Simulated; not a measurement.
Input and output of a self-consistent single point for MnO (R3m, 4 atoms in the cell) (unnamed code).

Method: PBE+U (plane waves, PAW; the unnamed code).

The change in words: lattice scaled by 0.98; basis.ecutwfc: 30.9 Ry → 14 Ry. Reference geometry:
```yaml
crystal:
  lattice:
    - [4.41780, 2.20890, 2.20890]
    - [2.20890, 4.41780, 2.20890]
    - [2.20890, 2.20890, 4.41780]
  atoms:
    - { symbol: Mn, position: [0.00327, 0.00327, 0.00327], spin: 5.0 }
    - { symbol: Mn, position: [0.50000, 0.50000, 0.50000], spin: -5.0 }
    - { symbol: O, position: [0.25000, 0.25000, 0.25000] }
    - { symbol: O, position: [0.75000, 0.75000, 0.75000] }
```
(The spins are starting values, not results.)

Reference input (self-consistent single point, DFT, PBE+U, plane waves, default PAW files): basis.ecutwfc = 30.9 Ry; kpoints.mp_grid.grid = 6 6 6; hamiltonian.xc = pbe; hamiltonian.pseudopotentials = {kind: paw} (the program's default PAW files); hamiltonian.hubbard.sites = [{species: Mn, l: d, u_eff: 3.9}] eV; magnetization.spin_polarized = true; scf.occupations.method = fermi_dirac; scf.occupations.width = 0.0007 Ry. This run's input differs from it in these lines:

Unnamed-code input:
```diff
@@ -3,5 +3,5 @@
   lattice:
-    - [4.41780000, 2.20890000, 2.20890000]
-    - [2.20890000, 4.41780000, 2.20890000]
-    - [2.20890000, 2.20890000, 4.41780000]
+    - [4.32944400, 2.16472200, 2.16472200]
+    - [2.16472200, 4.32944400, 2.16472200]
+    - [2.16472200, 2.16472200, 4.32944400]
   atoms:
@@ -12,3 +12,3 @@
 basis:
-  ecutwfc: 30.9 Ry
+  ecutwfc: 14.0 Ry
 kpoints:
```

The program printed (abridged):

```
SCF iter   1: F=—  HF=-8895.202864 eV  |F-HF|=—  |Δ(HF+E_count)|=         —  Δρ=1.25e-1 (↑1.25e-1 ↓1.25e-1)  dr2=1.35e1  dr2_m=9.04e-1  M=0.000 μB ∫|m|=8.930 μB  β_m=0.30  ethr=3.10e-3  ⟨swp⟩=4.1  Hψ=7015  notcnv=0  defer=9
all-band conjugate gradients solve this SCF's bands
preconditioner: auto → none
   [... lines left out ...]
SCF iter  10: F=—  HF=-8892.250033 eV  |F-HF|=—  |Δ(HF+E_count)|=   1.71e-5  Δρ=1.96e-4 (↑1.95e-4 ↓1.96e-4)  dr2=7.40e-5  dr2_m=2.46e-7  M=0.000 μB ∫|m|=9.309 μB  β_m=0.58  ethr=1.94e-8  ⟨swp⟩=2.8  Hψ=2772  notcnv=0  defer=290  recentre
SCF iter  11: F=-8892.250014 eV  HF=-8892.250014 eV  |F-HF|=2.22e-9  |Δ(HF+E_count)|=   1.90e-5  Δρ=2.62e-6 (↑2.62e-6 ↓2.48e-6)  dr2=1.55e-9  dr2_m=1.78e-9  M=0.000 μB ∫|m|=9.309 μB  ethr=2.38e-10  ⟨swp⟩=6.9  Hψ=9622  notcnv=0
SCF 1 converged in 11 iterations: F = -8892.250014 eV  dr2 = 1.55e-9
Magnetization: 0.0000 μB (21.0000 up, 21.0000 down)
Absolute magnetization: 9.3113 μB (∫|ρ↑−ρ↓|, with the PAW one-centre terms)
Spin contamination: 4.8770 ħ² per cell (⟨S²⟩ above its minimum at these occupations)
Per-site moments (μB) at R_I (Å): [(4.188356002202495, 0.8814332794627591), (-4.21699087550069, 0.8929478249999997), (-0.006071800491007311, 0.8929478249999999), (0.005783228119108834, 0.8814332794627591)]
Free energy (F): -8892.250014 eV
Internal energy: -8892.250014 eV  (E = F + TS)
E sigma→0 (E₀):  -8892.250014 eV
Fermi energy:    14.258970 eV
--- Forces (eV/Å), atoms counted from 1 ---
  atom   1  Mn    -0.66819344    -0.66819344    -0.66819344
  atom   2  Mn     0.30052797     0.30052797     0.30052797
   [... lines left out ...]
--- Stress (GPa, compression-positive) ---
       18.836413      -1.983166      -1.983166
       -1.983166      18.836413      -1.983166
       -1.983166      -1.983166      18.836413
  P = ⅓ Tr σ = 18.8364 GPa (188.364 kbar)
  The stress holds the Pulay correction. Without it, at fixed plane waves, as pw.x and ABINIT print it: P = -582.3722 GPa
Occupation matrices written to occupation_matrices
```

The run converged in 11 iterations. 

The starting cell has typed, rounded lattice constants, without a prior relaxation at this level. Its lattice was rescaled by up to half a per cent. One atom was moved a little off its site on purpose. For this run, on top of that: lattice scaled by 0.98. The magnetic order is the one reached from the typed start; others were not searched systematically. With U or open f shells several self-consistent states can exist. The force on the moved atom exceeds 1 eV/Å at this low cutoff, which is not a converged value for this geometry. The unnamed code's pressure includes its estimate of the finite-basis (Pulay) stress. Without the estimate this run gives -582.37 GPa. The cutoff of 14 Ry lies far below the reference run's 30.9 Ry, so the total energy, forces and pressure are not converged, and their changes from the reference run are not the effect of the compression alone.

These are the values that this program gave, and no reference: magnets with a U can end in a higher state.
